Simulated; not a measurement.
Candidates (primitive cells; geometry: cell and atoms relaxed with PBEsol):
A. GaP (F-43m), a = b = c = 3.846 Å, α = β = γ = 60.00°
B. SiC (F-43m), a = b = c = 3.0808 Å, α = β = γ = 60.00°
C. Ca$_{3}$PN (Pm-3m), a = b = c = 4.662 Å, α = β = γ = 90.00°

Q: Order them by Seebeck coefficient, p-type 1e19 cm⁻³ (lowest first) at the level PBEsol, rigid bands run with an electronic-structure code.

A: C (252 μV/K), A (339 μV/K), B (442 μV/K)

Seebeck coefficients are for the stated density at 300 K, with one relaxation time for all states and whether or not that doping can be reached. Spin-orbit coupling is left out.

Formula and space group known from diffraction (Crystallography Open Database), not checked to be the room-temperature form: Ca3PN (Pm-3m).
